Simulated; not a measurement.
## Several settings converged on Mg (P-3m1, 2 atoms in the cell)

```yaml
crystal:
  lattice:
    - [1.60018, -2.77160, 0.00000]
    - [1.60018, 2.77160, 0.00000]
    - [0.00000, 0.00000, 5.19437]
  atoms:
    - { symbol: Mg, position: [0.33333, 0.66667, 0.25963] }
    - { symbol: Mg, position: [0.66667, 0.33333, 0.75000] }
```

Base method: LDA (PW92), default PAW files made with PBE (plane waves).

Base settings: basis.ecutwfc = 30.9 Ry; kpoints.mp_grid.grid = 12 12 7; hamiltonian.xc = lda; hamiltonian.pseudopotentials = {kind: paw} (the program's default PAW files); scf.occupations.method = fermi_dirac; scf.occupations.width = 0.0073 Ry.

The count of work is k-points × plane waves × bands × iterations; it is no time. 

**The width of Fermi-Dirac smearing**

In this ladder: kpoints.mp_grid.grid = 20 20 12.

Narrow widths need finer meshes than wide ones, so the last steps can hold mesh noise.

Only quantities that move along the ladder and can be compared are tabulated; pressure and forces are left out, as mesh noise rules them at narrow widths.

| scf.occupations.width | free energy less the last step's (meV/atom) | energy extrapolated to zero width less the last step's (meV/atom) |
|---|---|---|
| 0.0735 Ry | -710.12 | -3.76 |
| 0.0367 Ry | -174.67 | 1.98 |
| 0.022 Ry | -60.82 | 0.88 |
| 0.0147 Ry | -25.90 | 0.37 |
| 0.0073 Ry | -4.98 | 0.07 |
| 0.0037 Ry | 0.00 | 0.00 |

Widest scf.occupations.width that holds the energy extrapolated to zero width within 0.5 meV/atom of the last step, with all finer ones: 0.0147 Ry; the step before is off by 0.88 meV/atom.

Widest scf.occupations.width that holds the free energy within 2 meV/atom: not settled: the last two steps still differ by 5.0 meV/atom, over half the tolerance, so the ladder does not show it.

The extrapolation to zero width removes most of the smearing's effect on the energy.

**The width of Methfessel-Paxton smearing**

In this ladder: kpoints.mp_grid.grid = 20 20 12; scf.occupations.method = methfessel_paxton.

Narrow widths need finer meshes than wide ones, so the last steps can hold mesh noise.

Only quantities that move along the ladder and can be compared are tabulated; pressure and forces are left out, as mesh noise rules them at narrow widths.

| scf.occupations.width | free energy less the last step's (meV/atom) |
|---|---|
| 0.0735 Ry | 1.69 |
| 0.0367 Ry | 0.32 |
| 0.022 Ry | 0.13 |
| 0.0147 Ry | -0.01 |
| 0.0073 Ry | -0.02 |
| 0.0037 Ry | 0.00 |

Widest scf.occupations.width that holds the free energy within 1 meV/atom of the last step, with all finer ones: 0.0367 Ry; the step before is off by 1.7 meV/atom.

**The mesh under tetrahedron occupations**

In this ladder: scf.occupations.method = tetrahedron; scf.occupations.width = default.

Only quantities that move along the ladder and can be compared are tabulated.

```csv
kpoints.mp_grid.grid,free energy less the last step's (meV/atom),pressure (GPa),largest difference of a force vector from the last step's (eV/Å),count of work / last
5 5 3,-23.11,-2.78,0.012,0.012
6 6 4,40.46,-2.65,0.003,0.022
8 8 4,0.07,-2.71,0.018,0.037
9 9 5,5.35,-2.44,0.002,0.046
12 12 6,1.33,-2.43,0.001,0.091
14 14 8,-1.15,-2.37,0.005,0.15
18 18 10,0.09,-2.31,0.000,0.30
22 22 12,-0.06,-2.27,0.003,0.52
28 28 15,0.00,-2.24,0.000,1.0
```

Coarsest kpoints.mp_grid.grid that holds the pressure within 0.05 GPa: not settled: the last two steps still differ by about 0.03 GPa, over half the tolerance, and from 8 8 4 on the pressure drifts one way, so the ladder does not show it.

Coarsest kpoints.mp_grid.grid that holds the forces within 0.01 eV/Å of the last step, with all finer ones: 9 9 5, at 0.046 of the last step's count of work; the step before is off by 0.018 eV/Å.

Coarsest kpoints.mp_grid.grid that holds the free energy within 1 meV/atom of the last step, with all finer ones: 18 18 10, at 0.30 of the last step's count of work; the step before is off by 1.1 meV/atom.

Two neighbours can agree and both be off: 6 6 4 and 8 8 4 lie close together in the pressure, yet both are over 0.4 GPa from the last step.

On the base run: the starting cell has typed, rounded lattice constants, without a prior relaxation at this level. Its lattice was rescaled by up to half a per cent. One atom was moved a little off its site on purpose. The program's pressure includes its estimate of the finite-basis (Pulay) stress.

Left out of this page: 4 runs of the series outside the window shown, repeating another row's setting, or not comparable.

Keys are those of the program.
